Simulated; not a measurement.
**ZrS2, response to strain**

The parent structure is ZrS₂ in the CdI2 type structure (space group P-3m1, No. 164; layered, stacked along the Cartesian z axis).

```
CELL_PARAMETERS angstrom
      3.67430     0.00000     0.00000
     -1.83715     3.18204     0.00000
      0.00000     0.00000     5.86030
ATOMIC_POSITIONS crystal
  Zr 0.00000 0.00000 0.00000
  S  0.33333 0.66667 0.24615
  S  0.66667 0.33333 0.75385
```

Cartesian axes are those of the cell as printed.

Strains are applied to the cell and any free atomic positions relax; under biaxial strain the out-of-plane vector relaxes too.

Computed with r2SCAN+rVV10 (PAW; 500 eV plane waves; spin-orbit coupling left out).

Candidates:
(a) uniaxial strain ε_zz = +5.84 %
(b) biaxial strain +4.99 %, plane normal [001], relaxed out of plane
(c) biaxial strain +4.46 %, plane normal [001], relaxed out of plane
(d) isotropic strain −0.76 %

Base values:

The smallest direct gap comes out as 1.81 eV.

**Question.** Order them by smallest direct gap, lowest first.

**Answer.** (b) biaxial strain +4.99 %, plane normal [001], relaxed out of plane (1.48 eV), (c) biaxial strain +4.46 %, plane normal [001], relaxed out of plane (1.51 eV), (d) isotropic strain −0.76 % (1.80 eV), (a) uniaxial strain ε_zz = +5.84 % (2.00 eV)

No phonon test of stability was made.
